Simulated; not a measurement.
Output of an unnamed-code run (abridged):

```
WARN basis.ecutwfc = 420 eV, the default
WARN dft: RAYON_NUM_THREADS=1 ignored (pool sized by the plan → 1); use --threads N
basis.fft_grid_basis auto: the FFT boxes are laid along the combinations [[1, 0, 1], [0, 1, 1], [0, 0, 1]] of the cell's own vectors, 3.300, 3.300 and 6.276 Å …
Pseudopotentials: kind: paw
Pseudopotential: Zr, paw, valence charge 12
Pseudopotential: Au, paw, valence charge 19
Crystal: 3 atoms, lattice volume = 63.453 Å³
Basis set: ecut = 420 eV, 1231 PW (Γ), FFT grids on a1+a3, a2+a3, a3, exchange–correlation on 48×48×90 points (8 copies of the dense FFT grid, shifted against one another)
Bands: 26, of which v1, the nominal top of the filled ones, is band 22 counted from 1 (21 counted from 0)
Symmetry: 16 space group operations
Space group: I4/mmm (ITA 139), of the structure as read, at distance tolerance 4.0e-5 Å
k-points: 102 of 1000
PAW frozen core: Zr, regenerated for the run's functional, and the local potential with it
PAW frozen core: Au, regenerated for the run's functional, and the local potential with it
Initial density: superposition of atomic densities (chi_scale 0.1, normalization cell, long waves kept (reshape's long-wave potential 0.06 eV rms))
Initial wavefunctions: pseudopotential atomic-orbital guess
Eigensolver: davidson
Functional: x = pbesol(κ = 0.804, μ = 0.12345679012345678), c = pbesol(β = 0.046)
SCF iter   1: F=—  HF=-21305.812471 eV  |F-HF|=—  |Δ(HF+E_count)|=         —  Δρ=5.16e-1  dr2=5.36e2  ethr=3.10e-3  ⟨swp⟩=5.9  Hψ=10408  notcnv=0
all-band conjugate gradients solve this SCF's bands
preconditioner: auto → Kerker (q_TF=auto, 2.557 Å⁻¹)
SCF iter   2: F=—  HF=-21269.236073 eV  |F-HF|=—  |Δ(HF+E_count)|=    3.66e1  Δρ=5.71e-2  dr2=1.09e1  ethr=3.10e-3  ⟨swp⟩=4.0  Hψ=7856  notcnv=0
SCF iter   3: F=—  HF=-21268.350710 eV  |F-HF|=—  |Δ(HF+E_count)|=   8.85e-1  Δρ=3.62e-2  dr2=5.08e0  ethr=3.10e-3  ⟨swp⟩=2.6  Hψ=5027  notcnv=0
SCF iter   4: F=—  HF=-21267.490811 eV  |F-HF|=—  |Δ(HF+E_count)|=   8.60e-1  Δρ=1.04e-2  dr2=2.61e-1  ethr=3.10e-3  ⟨swp⟩=3.2  Hψ=5713  notcnv=0
SCF iter   5: F=—  HF=-21267.460945 eV  |F-HF|=—  |Δ(HF+E_count)|=   2.99e-2  Δρ=4.73e-3  dr2=4.89e-2  ethr=6.08e-4  ⟨swp⟩=2.1  Hψ=3836  notcnv=0
SCF iter   6: F=—  HF=-21267.453725 eV  |F-HF|=—  |Δ(HF+E_count)|=   7.22e-3  Δρ=2.01e-3  dr2=6.34e-3  ethr=1.14e-4  ⟨swp⟩=2.0  Hψ=3071  notcnv=0
SCF iter   7: F=—  HF=-21267.452629 eV  |F-HF|=—  |Δ(HF+E_count)|=   1.10e-3  Δρ=4.98e-4  dr2=5.95e-4  ethr=1.47e-5  ⟨swp⟩=2.1  Hψ=3442  notcnv=0
SCF iter   8: F=—  HF=-21267.452521 eV  |F-HF|=—  |Δ(HF+E_count)|=   1.08e-4  Δρ=1.34e-4  dr2=2.50e-5  ethr=1.38e-6  ⟨swp⟩=2.0  Hψ=3343  notcnv=0
SCF iter   9: F=—  HF=-21267.452520 eV  |F-HF|=—  |Δ(HF+E_count)|=   1.05e-6  Δρ=8.81e-5  dr2=1.56e-5  ethr=5.80e-8  ⟨swp⟩=1.5  Hψ=2894  notcnv=0
SCF iter  10: F=-21267.452517 eV  HF=-21267.452517 eV  |F-HF|=1.43e-8  |Δ(HF+E_count)|=   3.06e-6  Δρ=4.01e-6  dr2=1.87e-8  ethr=2.33e-10  ⟨swp⟩=5.9  Hψ=14494  notcnv=0
SCF 1 converged in 10 iterations: F = -21267.452517 eV  dr2 = 1.87e-8
SCF converged after 10 iterations
Free energy (F): -21267.452517 eV
Harris-Foulkes:  -21267.452517 eV  (|F-HF|=1.43e-8)
Internal energy: -21267.438474 eV  (E = F + TS)
E sigma→0 (E₀):  -21267.445495 eV
Entropy (-TS):   -0.014043 eV (-4.681 meV/atom)
Fermi energy:    15.849303 eV
--- Per-component energies (eV) ---
  E_band       = -466.618048
  E_kinetic    = 1206.713373
  E_local      = -3488.935624  (includes V_loc(G=0)·N_el)
  E_nonlocal   = 250.680857
  E_hartree    = 1388.747481
  E_xc         = -521.460430
  E_vxc        = -625.861128  (∫ρ·V_xc dr)
  E_paw        = -15408.234648  (= ΣΔE_a)
  E_vpaw       = -586.712832  (= ΣTr[D̂ρ^β])
  E_aug_tail   = 0.001516  (compensation charges beyond the density's cutoff)
  E_ewald      = -4695.591968
  E_core_change = 0.640969  (= ΣΔE_core)
  E_smearing   = -0.014043  (= −TS)
  E_closure    = -0.000000  (closes the sum)
  Σ components = -21267.452517   (vs F -21267.452517, Δ=0.00e0)
--- Forces (eV/Å), atoms counted from 1 ---
  atom   1  Zr     0.00000000     0.00000000    -0.01416944
  atom   2  Zr     0.00000000     0.00000000     0.01416944
  atom   3  Au    -0.00000000     0.00000000     0.00000000
  max |Σ_I F_I| component: 5.20e-18 eV/Å
--- Stress (GPa, compression-positive) ---
       -3.850971       0.000000       0.000000
        0.000000      -3.850971      -0.000000
        0.000000      -0.000000      -3.851255
  P = ⅓ Tr σ = -3.8511 GPa (-38.511 kbar)
  The stress holds the Pulay correction. Without it, at fixed plane waves, as pw.x and ABINIT print it: P = -3.8672 GPa
--- Band table (eV; the first three rows and the last of 102) ---
  k-point 0: bands = ["-90.5402", "-41.8185", "-41.8185", "-41.7813", "-33.1368", "-33.0166", "-11.4195", "-11.0513", "-11.0513", "-10.8879", "-10.8238", "-10.8238", "8.1689", "9.9611", "10.3059", "11.2491", "11.2491", "11.6287", "12.6427", [...]
  k-point 1: bands = ["-90.5402", "-41.8205", "-41.8204", "-41.7809", "-33.1249", "-33.0159", "-11.4043", "-11.1042", "-11.0921", "-10.8758", "-10.8558", "-10.8517", "8.5267", "10.1018", "10.4549", "11.1166", "11.1369", "11.4811", "13.0673", [...]
  k-point 2: bands = ["-90.5400", "-41.8256", "-41.8253", "-41.7799", "-33.0937", "-33.0141", "-11.3779", "-11.1976", "-11.1776", "-10.9918", "-10.9238", "-10.8354", "9.4746", "10.5140", "10.7787", "10.8484", "10.8943", "11.0906", "13.9757", [...]
  k-point 101: bands = ["-90.5402", "-41.8185", "-41.8185", "-41.7813", "-33.1318", "-33.0217", "-11.3439", "-11.0530", "-11.0530", "-10.9705", "-10.8219", "-10.8219", "8.7671", "9.9135", "10.3173", "11.1671", "11.2477", "11.2477", "11.6335", [...]
```

The structure:

```xyz
3
Lattice="-1.6502 1.6502 5.8255 1.6502 -1.6502 5.8255 1.6502 1.6502 -5.8255" Properties=species:S:1:pos:R:3 pbc="T T T"
Zr     0.0000     0.0000     7.6861
Zr     0.0000     0.0000     3.9648
Au     0.0000     0.0000     0.0000
```

Problem. Write an input that gives this output.

Solution. Other spellings and defaults could give the same log, and not every line can be read from it. The input that was run (DFT, PBEsol, plane waves, PAW files made with PBE):

Unnamed-code input:
```yaml
crystal:
  lattice:
    - [-1.65018000, 1.65018000, 5.82547500]
    - [1.65018000, -1.65018000, 5.82547500]
    - [1.65018000, 1.65018000, -5.82547500]
  atoms:
    - { symbol: Zr, position: [0.65970000, 0.65970000, 0.00000000] }
    - { symbol: Zr, position: [0.34030000, 0.34030000, 0.00000000] }
    - { symbol: Au, position: [0.00000000, 0.00000000, 0.00000000] }
kpoints:
  mp_grid: { grid: [10, 10, 10] }
hamiltonian:
  xc: pbesol
  pseudopotentials: { paw: { folder: ./paw }, kind: paw }
scf:
  occupations: { method: fermi_dirac, width: 0.05 eV }
output:
  forces: true
  eigenvalues: true
  stress: true
```

The starting cell comes from a database of computed structures (which also holds hypothetical and non-ambient phases and stackings), without a prior relaxation at this level. Spin-orbit coupling is off. With a pressure of about -4 GPa the cell is away from its equilibrium volume at this level. The unnamed code's pressure includes its estimate of the finite-basis (Pulay) stress.

The unnamed code is an electronic-structure program.
